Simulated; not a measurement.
Subject: the energy of one form of CaTiO3 over another. The value is E(A) − E(B), in meV per atom.

A: CaTiO3 (Pnma), 20 atoms in the cell; spin state with PBE: run without spin, k-point mesh 6×6×5 on the run's own vectors.
```
CELL_PARAMETERS angstrom
      0.00000     0.00000     5.39554
      5.49785     0.00000     0.00000
      0.00000     7.68072     0.00000
ATOMIC_POSITIONS crystal
  Ca 0.50895 0.54314 0.75000
  Ca 0.49105 0.45686 0.25000
  Ca 0.00895 0.95686 0.25000
  Ca 0.99105 0.04314 0.75000
  Ti 0.00000 0.50000 0.50000
  Ti 0.50000 0.00000 0.50000
  Ti 0.50000 0.00000 0.00000
  Ti 0.00000 0.50000 0.00000
  O  0.07805 0.47982 0.75000
  O  0.92195 0.52018 0.25000
  O  0.57805 0.02018 0.25000
  O  0.42195 0.97982 0.75000
  O  0.79112 0.79039 0.95903
  O  0.20888 0.20961 0.04097
  O  0.29112 0.70961 0.04097
  O  0.70888 0.29039 0.95903
  O  0.70888 0.29039 0.54097
  O  0.29112 0.70961 0.45903
  O  0.20888 0.20961 0.45903
  O  0.79112 0.79039 0.54097
```

B: CaTiO3 (cubic perovskite, Pm-3m), 5 atoms in the cell; spin state with PBE: run without spin, k-point mesh 10×10×10 on the run's own vectors.
```cif
data_CaO3Ti
_chemical_formula_sum 'Ca1 Ti1 O3'
_space_group_name_H-M_alt 'P 1'
_space_group_IT_number 1
_cell_length_a 3.88236
_cell_length_b 3.88236
_cell_length_c 3.88236
_cell_angle_alpha 90.000
_cell_angle_beta 90.000
_cell_angle_gamma 90.000
loop_
_space_group_symop_operation_xyz
  'x, y, z'
loop_
_atom_site_label
_atom_site_type_symbol
_atom_site_fract_x
_atom_site_fract_y
_atom_site_fract_z
_atom_site_occupancy
Ca1 Ca 0.00000 0.00000 0.00000 1
Ti1 Ti 0.50000 0.50000 0.50000 1
O1 O 0.50000 0.50000 0.00000 1
O2 O 0.50000 0.00000 0.50000 1
O3 O 0.00000 0.50000 0.50000 1
```

All numbers come from an electronic-structure code, plane waves with PAW, its PAW set soft_1, cutoff 420 eV. The structures are at rest with PBE; other levels are single points on them. Neutral cells; Fermi-Dirac smearing of at most 0.05 eV in the solids, energies taken to zero width. The lattices are those relaxed with PBE, so at other levels the solids can be strained, which adds to the spread. Larger cells are relaxed from a start prepared with the learned potential CHGNet, on a coarser mesh till forces fall under 0.03 eV/Å, which some starts already meet. Space groups of crystals are read within 0.01 Å. Nuclei at rest; no vibrational terms. Cells are local rest points, mostly with their start's symmetry. No phonons were computed, so the higher form may be unstable once its symmetry is let go.

Task: Estimate the value that LDA returns for this input.

Result: -81 meV/atom for A less B, so CaTiO3 (Pnma) (A) lies lower.

Task: List the value at the remaining levels and say how far they part.

Result: 
| Level | value (meV/atom) | less LDA |
|---|---|---|
| PBEsol | -70 | 11 |

The levels shown span 11 meV/atom, from LDA (-81) to PBEsol (-70).
